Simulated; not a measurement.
Start from Te (space group P3_121, No. 152; a = 4.3174 Å, c = 5.9566 Å; made of chains).

The values are results of Kohn–Sham DFT with the PBEsol functional, run with PAW and 420 eV plane waves, without spin-orbit coupling, not measurements.

One change was made to it. Results:

| quantity | base | after |
|---|---|---|
| shortest interatomic distance | 2.906 Å | 3.036 Å |
| density | 6.61 g/cm³ | 8.03 g/cm³ |
| band gap (on the k-mesh) | about 0.01 eV | zero |

Q: What was done to the base?
(A) pressure 0.9 GPa
(B) pressure 4.5 GPa
(C) pressure 30 GPa
(D) pressure 9 GPa

A: D, pressure 9 GPa. For comparison, the shortest interatomic distance in the other runs: pressure 4.5 GPa gives 2.918 Å; pressure 30 GPa gives 2.930 Å; pressure 0.9 GPa gives 2.911 Å.

A case with no gap was solved on a k-mesh chosen for an insulator, which is coarse for it. From pressure 9 GPa on, the axis ratios lie over 15 % from the base's, so the cell there is far from its starting form. Spin-orbit coupling, missing from the scalar runs, can matter with Te. Load acts through the strain it causes; cell and atoms are relaxed under it. No phonon test of stability was made. No other phases were tried under pressure. Along this pressure series the structure jumps between pressure 4.5 GPa and pressure 9 GPa; cells beyond that are another form of it. No dispersion term is included in the PBEsol runs. The zero or small gap of Te can change with the level of theory.
